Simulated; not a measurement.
Start of a relaxation of bcc V (1 1 0) on zinc-blende BN (0 0 1) (film strained to the substrate, started from cuts of the bulks and a machine-learned relaxation; slabs B24N21 and V15, which can lie off the formulas), prepared with a machine-learned potential:…

```
CELL_PARAMETERS angstrom
      7.68944     0.00000     0.11287
      0.00000     2.56315    -0.00647
      0.37445    -0.92015    24.03397
ATOMIC_POSITIONS crystal
  B  0.68688 0.03010 0.10298
  B  0.35269 0.02767 0.10367
  B  0.01836 0.02495 0.10291
  B  0.86005 0.49020 0.02467
  B  0.52828 0.53163 0.02867
  B  0.19381 0.47401 0.02894
  B  0.67085 0.08699 0.25465
  B  0.33761 0.08708 0.25455
  B  0.00365 0.08702 0.25479
  B  0.84497 0.55769 0.17929
  B  0.51223 0.55744 0.17929
  B  0.17755 0.55749 0.17933
  B  0.65497 0.14626 0.40619
  B  0.32299 0.14464 0.40517
  B  0.98790 0.14545 0.40514
  B  0.82893 0.61622 0.33023
  B  0.49694 0.61640 0.33009
  B  0.16325 0.61608 0.32998
  B  0.63825 0.21180 0.55592
  B  0.27560 0.18422 0.55803
  B  0.00213 0.21875 0.55767
  B  0.81668 0.68288 0.48231
  B  0.47767 0.67200 0.48249
  B  0.14792 0.67196 0.48016
  N  0.69071 0.51736 0.06590
  N  0.35681 0.51320 0.06655
  N  0.02217 0.50779 0.06566
  N  0.67489 0.57216 0.21666
  N  0.34131 0.57221 0.21654
  N  0.00746 0.57239 0.21680
  N  0.51673 0.04265 0.14086
  N  0.18104 0.04235 0.14083
  N  0.84894 0.04275 0.14070
  N  0.65899 0.63163 0.36862
  N  0.32663 0.63027 0.36783
  N  0.99205 0.63094 0.36784
  N  0.50070 0.10177 0.29231
  N  0.16704 0.10157 0.29232
  N  0.83305 0.10162 0.29250
  N  0.64344 0.69554 0.51872
  N  0.30719 0.67339 0.51900
  N  0.97997 0.70058 0.51864
  N  0.48391 0.15837 0.44461
  N  0.15172 0.15781 0.44286
  N  0.81853 0.16593 0.44450
  V  0.12995 0.72727 0.62027
  V  0.79897 0.90848 0.61549
  V  0.46198 0.53308 0.61736
  V  0.94327 0.38845 0.70684
  V  0.61029 0.73433 0.70334
  V  0.27536 0.10115 0.70783
  V  0.75243 0.07516 0.79156
  V  0.41969 0.41779 0.79076
  V  0.08195 0.76496 0.79435
  V  0.56385 0.74115 0.87609
  V  0.21897 0.10186 0.87604
  V  0.88918 0.43887 0.88176
  V  0.36794 0.41823 0.95711
  V  0.03956 0.89607 0.97072
  V  0.69313 0.02773 0.97051
```

All values below come from PBE (plane waves to 420 eV, PAW). Scalar-relativistic, without spin–orbit coupling; the runs are not spin-polarised. Its k-point mesh 4×10×1, Fermi–Dirac width 0.05 eV.

Held fixed: cell quantities a, b, gamma; free forces relaxed under 0.04 eV/Å.

What does it relax into, and how much energy is released?

The energy falls by 1.817 eV, and the end has space group P1.

```
CELL_PARAMETERS angstrom
      7.68774     0.00046     0.19729
      0.00031     2.56306    -0.02163
      0.63212    -1.06115    24.44707
ATOMIC_POSITIONS crystal
  B  0.69810 0.02567 0.10716
  B  0.36415 0.02456 0.10490
  B  0.02942 0.02577 0.10715
  B  0.87618 0.48826 0.03162
  B  0.55045 0.49921 0.03231
  B  0.20174 0.47795 0.03234
  B  0.67245 0.09877 0.25489
  B  0.33940 0.09890 0.25483
  B  0.00659 0.09906 0.25483
  B  0.85160 0.56239 0.18114
  B  0.51764 0.56127 0.18041
  B  0.18581 0.56265 0.18038
  B  0.64901 0.17211 0.40309
  B  0.31450 0.17271 0.40313
  B  0.98164 0.17273 0.40359
  B  0.82760 0.63565 0.32902
  B  0.49383 0.63573 0.32908
  B  0.16034 0.63583 0.32909
  B  0.60342 0.25239 0.55080
  B  0.31184 0.23852 0.55080
  B  0.95675 0.24712 0.55312
  B  0.80142 0.70949 0.47800
  B  0.46976 0.70856 0.47633
  B  0.13741 0.70954 0.47801
  N  0.70516 0.50513 0.06986
  N  0.37039 0.50573 0.06699
  N  0.03463 0.50943 0.06985
  N  0.67834 0.58019 0.21764
  N  0.34558 0.58048 0.21751
  N  0.01286 0.58076 0.21758
  N  0.52382 0.04214 0.14295
  N  0.19194 0.04488 0.14293
  N  0.85767 0.04403 0.14409
  N  0.65508 0.65386 0.36591
  N  0.32065 0.65425 0.36597
  N  0.98784 0.65412 0.36618
  N  0.49987 0.11728 0.29185
  N  0.16668 0.11735 0.29182
  N  0.83361 0.11717 0.29172
  N  0.62842 0.73126 0.51412
  N  0.29865 0.72348 0.51416
  N  0.96319 0.72858 0.51606
  N  0.47581 0.19053 0.43950
  N  0.14196 0.19113 0.44066
  N  0.80924 0.19102 0.44063
  V  0.11581 0.65524 0.62194
  V  0.77531 0.91654 0.62221
  V  0.44444 0.29052 0.62939
  V  0.93150 0.32857 0.70683
  V  0.60476 0.67044 0.70973
  V  0.25673 0.98949 0.70957
  V  0.75309 0.03549 0.79351
  V  0.41651 0.37144 0.79339
  V  0.08022 0.70905 0.79340
  V  0.56920 0.73572 0.87842
  V  0.23498 0.09054 0.87837
  V  0.90203 0.41352 0.87810
  V  0.38814 0.45220 0.95983
  V  0.05774 0.85668 0.96436
  V  0.71709 0.05272 0.96440
```
